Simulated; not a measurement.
System: Al2O3 (C2/m, No. 12, 10 atoms in the cell; start mp-7048; a measured phase of this formula has another space group). Method: r²SCAN (plane waves, PAW).

Settings: plane-wave cutoff 500 eV, 14×14×8 k mesh (along the axes of the cell as run), Fermi–Dirac smearing 0.05 eV, scalar-relativistic PAW data made under PBE.

Cell (relaxed at this level):

```yaml
crystal:
  lattice:
    - [5.90330, -1.45475, 0.00063]
    - [5.90330, 1.45475, 0.00063]
    - [-1.36545, 0.00000, 5.45193]
  atoms:
    - { symbol: Al, position: [0.90956, 0.90956, 0.20424] }
    - { symbol: Al, position: [0.09044, 0.09044, 0.79576] }
    - { symbol: Al, position: [0.65799, 0.65799, 0.31721] }
    - { symbol: Al, position: [0.34201, 0.34201, 0.68279] }
    - { symbol: O, position: [0.83934, 0.83934, 0.89110] }
    - { symbol: O, position: [0.16066, 0.16066, 0.10890] }
    - { symbol: O, position: [0.50487, 0.50487, 0.74277] }
    - { symbol: O, position: [0.49513, 0.49513, 0.25723] }
    - { symbol: O, position: [0.17346, 0.17346, 0.56698] }
    - { symbol: O, position: [0.82654, 0.82654, 0.43302] }
```

Q: What does this level give for the band gap?

A: 
* **band gap**: 5.55 eV (on the SCF k mesh)

Note: the relaxation could not lower the start's symmetry, so the cell can be a saddle point above a distorted one.

Computing time: about 11 core-minutes (a rough figure).

A start named mp-… is a Materials Project structure, which need not be a measured phase.
